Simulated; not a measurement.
Consider this model of amorphous Ge30S30. The frame is taken from the quench, at a set temperature of 300 K (mean kinetic temperature of the stretch 304 K), run with the CHGNet potential and a short-range wall. The volume is set by the preparation, not predicted. It is a model cell: composition and starting density were chosen by hand, and all elements were melted together. Levels lie close to the Fermi energy in this frame, and no moments were tried. The stretch lasted under a few ps.

```xyz
60
Lattice="11.5035 0.0000 0.0000 0.0000 11.5035 0.0000 0.0000 0.0000 11.5035" Properties=species:S:1:pos:R:3 pbc="T T T"
Ge     3.9586    11.4127     8.0694
Ge     3.1311     9.6342     3.0841
Ge     8.5708     1.0931    11.3634
Ge     5.8989     0.9924     9.3114
Ge     4.7211     8.6367     7.6727
Ge     9.4005     7.8895    10.1549
Ge     9.0074     0.3481     6.3754
Ge     2.1482     5.3845     2.8624
Ge     0.9317    10.2983     6.8036
Ge     0.6745     2.0548     1.9343
Ge     0.0397     4.7932     5.5306
Ge     3.7751     1.2095    10.7032
Ge     6.5130     8.8412     2.0266
Ge     7.7505     3.2146     2.7862
Ge     5.2373     5.0952     3.4260
Ge    11.0470    10.1494     1.7941
Ge    11.3639     1.6909     8.3369
Ge     5.7094     4.9592     8.6686
Ge     6.6058     9.5375     9.7340
Ge     5.7647     3.3676    11.4572
Ge     2.5666     5.2205     8.3951
Ge     1.5708     1.6491     5.0496
Ge     7.6071     7.7004     6.3857
Ge     5.7690    10.1693     5.5631
Ge     2.0434     7.8398     6.2663
Ge    10.2614     6.8725     4.5651
Ge     9.9573     4.7810     9.9095
Ge     0.2690     7.1888     0.7596
Ge     4.5157     1.7647     5.0494
Ge     3.9090     7.1463    11.1101
S      6.0445     7.0368    10.1523
S      1.7372     5.5026     0.2848
S      3.7928     3.4399     2.9066
S     10.8996    10.9969     8.3264
S      9.9277     0.8700     2.0089
S     11.3137     8.1508     6.6060
S      6.4446     0.8568     7.0996
S     11.2053     2.5723    10.3596
S      8.9822     5.8939     6.5238
S      9.8409     2.4702     6.7548
S      1.8820     2.1937     7.6544
S      6.3826     3.4521     4.7901
S      2.6906     7.7489     8.7493
S      4.4952     9.4901     0.8921
S      2.4812     5.4610     5.9556
S      7.8591     9.4713     4.7099
S      7.9142     9.6637     0.2593
S      6.7229     5.0135     1.5548
S      8.2180     8.9433     8.2067
S      5.0603    11.2314     3.6501
S      2.4185    11.0080    10.0009
S      1.6313    11.0481     1.8826
S      0.6130     7.6812     2.9781
S      9.6929     6.1066     0.5962
S      6.6940     1.4861     1.3178
S     11.3604     0.0669     4.9063
S      0.0106     8.9117    10.9596
S      7.8816     3.5952     9.6809
S      0.1436     4.1324     3.1977
S      5.6045     6.6940     6.6667
```

Calculation: PBE, scalar-relativistic without spin-orbit coupling (plane waves to 420 eV, PAW). Sampling: one k-point at (1/4, 1/4, 1/4); Fermi-Dirac width 0.05 eV; no spin polarisation. One k-point is coarse where levels lie close to the Fermi energy, as here: forces can move by some tenths of an eV/Å on a denser mesh.

What static pressure (without the ions' kinetic part) does the frame have on this sampling and cutoff?

0.12 GPa

Give the DFT forces beside those of the CHGNet potential, and the mean absolute difference of the components.


| atom | Fx | Fy | Fz | Fx CHGNet | Fy CHGNet | Fz CHGNet |
|---|---|---|---|---|---|---|
| Ge1 | -1.51 | -0.06 | 0.61 | -0.98 | -0.29 | 0.69 |
| Ge2 | -0.04 | -0.25 | -0.62 | 0.27 | -0.12 | -0.29 |
| Ge3 | 0.22 | -0.09 | 0.22 | 0.18 | 0.03 | 0.07 |
| Ge4 | 1.06 | -0.20 | 0.28 | 0.22 | -0.13 | 0.24 |
| Ge5 | -0.16 | 0.11 | 0.47 | -0.18 | 0.32 | 0.12 |
| Ge6 | 0.28 | -0.56 | 1.12 | -0.04 | -0.14 | 0.68 |
| Ge7 | 0.65 | -0.32 | 0.30 | 0.47 | 0.08 | 0.10 |
| Ge8 | 0.31 | -0.09 | -0.36 | 0.28 | -0.16 | -0.39 |
| Ge9 | 0.28 | 0.54 | -0.85 | -0.15 | 0.43 | -0.51 |
| Ge10 | -0.47 | -0.40 | -0.57 | -0.24 | -0.14 | -0.18 |
| Ge11 | 0.30 | -0.49 | 0.11 | 0.14 | -0.58 | 0.44 |
| Ge12 | -0.99 | -0.96 | -0.14 | -0.41 | -0.13 | 0.02 |
| Ge13 | -0.37 | -0.10 | -0.56 | -0.08 | 0.04 | -0.26 |
| Ge14 | 0.47 | -0.13 | -0.10 | 0.21 | 0.03 | -0.05 |
| Ge15 | 0.12 | 0.62 | 0.60 | 0.04 | 0.14 | 0.09 |
| Ge16 | -0.71 | -0.34 | 0.55 | -0.31 | 0.05 | 0.29 |
| Ge17 | -0.77 | 0.54 | -0.50 | -0.37 | 0.35 | -0.19 |
| Ge18 | 0.21 | 0.67 | 0.30 | 0.26 | 0.10 | 0.23 |
| Ge19 | -1.44 | 0.50 | 0.00 | -0.60 | 0.13 | 0.20 |
| Ge20 | 0.88 | 0.17 | 0.22 | 0.34 | 0.00 | 0.02 |
| Ge21 | 0.29 | 0.27 | -0.07 | 0.02 | 0.10 | -0.16 |
| Ge22 | -0.45 | 0.31 | 0.58 | -0.01 | 0.06 | 0.32 |
| Ge23 | 1.04 | -0.37 | -0.19 | 0.37 | -0.18 | -0.39 |
| Ge24 | 0.08 | 0.06 | 0.53 | 0.03 | -0.18 | 0.33 |
| Ge25 | 1.06 | -0.19 | -0.34 | 0.45 | -0.15 | -0.18 |
| Ge26 | -0.03 | 0.16 | 0.52 | -0.36 | 0.31 | 0.14 |
| Ge27 | 0.01 | -0.14 | -0.13 | -0.11 | -0.30 | 0.03 |
| Ge28 | -0.44 | -1.84 | 0.82 | -0.29 | -0.94 | 0.19 |
| Ge29 | 0.48 | 0.62 | -0.58 | -0.22 | 0.42 | -0.15 |
| Ge30 | 0.04 | 0.63 | -0.04 | 0.17 | 0.21 | 0.41 |
| S31 | 0.15 | -0.85 | -0.08 | -0.03 | -0.49 | 0.02 |
| S32 | -0.28 | 0.21 | 0.35 | -0.09 | 0.22 | 0.32 |
| S33 | -1.02 | -1.05 | -0.34 | -0.34 | -0.29 | -0.06 |
| S34 | -1.13 | 0.29 | 0.59 | -0.40 | 0.23 | 0.15 |
| S35 | 0.34 | 0.66 | -0.59 | 0.27 | 0.05 | -0.25 |
| S36 | -0.45 | -0.23 | -0.39 | 0.01 | -0.16 | 0.07 |
| S37 | 0.27 | 0.01 | -1.10 | 0.16 | 0.13 | -0.60 |
| S38 | -0.34 | 0.36 | 0.49 | -0.16 | 0.23 | 0.24 |
| S39 | -0.88 | 0.67 | -0.22 | -0.38 | 0.31 | -0.20 |
| S40 | 0.19 | 0.57 | 0.95 | 0.24 | 0.04 | 0.29 |
| S41 | 0.64 | -0.14 | -1.13 | 0.18 | -0.02 | -0.59 |
| S42 | -0.03 | -0.49 | 0.27 | 0.14 | -0.17 | 0.00 |
| S43 | -0.02 | -0.65 | -0.06 | 0.05 | -0.37 | -0.12 |
| S44 | -0.05 | -0.64 | 0.42 | -0.05 | -0.48 | 0.30 |
| S45 | -0.48 | -0.01 | 0.25 | -0.27 | -0.19 | 0.14 |
| S46 | -0.14 | -1.07 | 0.64 | -0.15 | -0.47 | 0.31 |
| S47 | 0.74 | -0.28 | -0.37 | 0.28 | -0.11 | -0.13 |
| S48 | -0.02 | -0.14 | -0.40 | -0.09 | -0.11 | -0.11 |
| S49 | 0.19 | 0.97 | -0.76 | 0.43 | 0.33 | -0.39 |
| S50 | -0.03 | 0.68 | -0.08 | -0.06 | 0.56 | -0.10 |
| S51 | 0.90 | 0.63 | -0.32 | 0.97 | 0.63 | -0.62 |
| S52 | 0.93 | 0.62 | 0.02 | 0.38 | 0.07 | 0.01 |
| S53 | 0.40 | 0.46 | -0.86 | 0.12 | 0.23 | -0.29 |
| S54 | 0.51 | -0.05 | 0.03 | 0.53 | 0.15 | -0.27 |
| S55 | -0.39 | 0.71 | -0.41 | -0.17 | 0.32 | -0.11 |
| S56 | 0.73 | -0.45 | 0.58 | 0.29 | -0.25 | 0.45 |
| S57 | 0.20 | 0.69 | -0.51 | -0.05 | 0.15 | -0.27 |
| S58 | -0.52 | 0.16 | 0.72 | -0.48 | 0.12 | 0.22 |
| S59 | -0.18 | -0.24 | 0.19 | -0.35 | 0.14 | -0.09 |
| S60 | -0.62 | -0.05 | -0.04 | -0.08 | -0.15 | -0.19 |
(forces in eV/Å)
Mean absolute difference 0.276 eV/Å against an r.m.s. DFT component of 0.55 eV/Å.
